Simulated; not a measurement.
# Effect of biaxial strain −0.83 %, plane normal [111], relaxed out of plane on Ir

The parent structure is Ir in the fcc (Cu type) structure (space group Fm-3m, No. 225; a = 3.872 Å; relaxed with 0.1 eV smearing). Axes: x, y, z lie along the cube axes.

Now apply this change: biaxial strain −0.83 %, plane normal [111], relaxed out of plane (Cartesian); in-plane vectors clamped, the third vector and the atoms free.

All numbers come from plane-wave PAW DFT at the PBE level (unnamed code 420 eV), scalar-relativistic without spin-orbit coupling. Settings: 29×29×29 k-points, 0.1 eV Fermi–Dirac smearing.

```tsv
quantity	base	changed	shift
volume per atom	14.51 Å³	14.33 Å³	-0.18 Å³
space group	Fm-3m (No. 225)	R-3m (No. 166)	–
shortest interatomic distance	2.738 Å	2.715 Å	-0.023 Å
energy relative to the base (free energy F)	0 meV/atom	+5.0 meV/atom	+5.0 meV/atom
pressure (mean of the normal stresses, compression positive)	0.0 GPa	4.5 GPa	+4.5 GPa
band gap	zero	zero	–
out-of-plane strain	–	+0.43 %	–
ratio −ε⊥/ε∥	–	0.52	–
mean in-plane stress (compression positive)	–	+6.8 GPa	–
```

Final structure (turned so that z lies along the plane normal):

```xyz
1
Lattice="2.7149 0.0000 0.0000 1.3574 2.3512 0.0000 1.3574 -0.7837 2.2448" Properties=species:S:1:pos:R:3 pbc="T T T"
Ir     0.0000     0.0000     0.0000
```

Cost of the whole job for the changed cell (relaxation, final SCF and bands): roughly 110 core-seconds.

Whether these cells are dynamically stable was not tested. The final runs are not spin-polarised.
